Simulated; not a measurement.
Consider TiSi$_{2}$ (space group Cmcm, No. 63).

```
CELL_PARAMETERS angstrom
      1.75744    -6.67398     0.00000
      1.75744     6.67398     0.00000
      0.00000     0.00000     3.55712
ATOMIC_POSITIONS crystal
  Si 0.93996 0.06004 0.75000
  Si 0.06004 0.93996 0.25000
  Si 0.25043 0.74957 0.75000
  Si 0.74957 0.25043 0.25000
  Ti 0.60248 0.39752 0.75000
  Ti 0.39752 0.60248 0.25000
```

The other end (x = 1) is TiS₂ (space group Cmcm, No. 63; a hypothetical phase, not in the database extracts checked): 14.48 Å³/atom, gap zero; this end may not be an ambient phase.

Calculations: PBEsol, spin-orbit coupling left out.

For the base:

```
Quantity            Value
---------------  --------
Volume per atom  13.91 Å³
```

It is then changed as follows: S replaces 37.5 % of the Si, ordered in a cell of 12 atoms (starting symmetry Cm) and fully relaxed.

Tabulated Pauling electronegativity and covalent radius: Si 1.90, 1.11 Å; S 2.58, 1.05 Å.

Starting cell:

```
CELL_PARAMETERS angstrom
     -3.53289     0.00000     0.00000
      1.76644    -6.70819     0.00000
      0.00000     0.00000     7.15070
ATOMIC_POSITIONS crystal
  S  0.93996 0.87992 0.37500
  Si 0.93996 0.87992 0.87500
  S  0.06004 0.12008 0.12500
  Si 0.06004 0.12008 0.62500
  Si 0.25043 0.50085 0.37500
  Si 0.25043 0.50085 0.87500
  S  0.74957 0.49915 0.12500
  Si 0.74957 0.49915 0.62500
  Ti 0.60248 0.20496 0.37500
  Ti 0.60248 0.20496 0.87500
  Ti 0.39752 0.79504 0.12500
  Ti 0.39752 0.79504 0.62500
```

Q: Estimate the effect on the mixing energy and volume per atom.

A: The mixing energy is +0.05 eV/atom (to 0.01 eV only: unlike meshes or grids) (against an end that may be hypothetical); the volume per atom grows by 0.82 Å³, from 13.91 Å³ to 14.73 Å³.

Each cell is one ordered arrangement of few atoms, which overstates ordering effects compared with a random alloy. Whether these cells are dynamically stable was not tested. The final runs are not spin-polarised. TiS2 changed shape or symmetry markedly on relaxing and may have left the parent's structure type. TiS2 has a high density of states at the Fermi level and may be magnetic at this level. Under x(S) = 0.375, 12 atoms, Cm the cell changed shape so far that it is another structure.
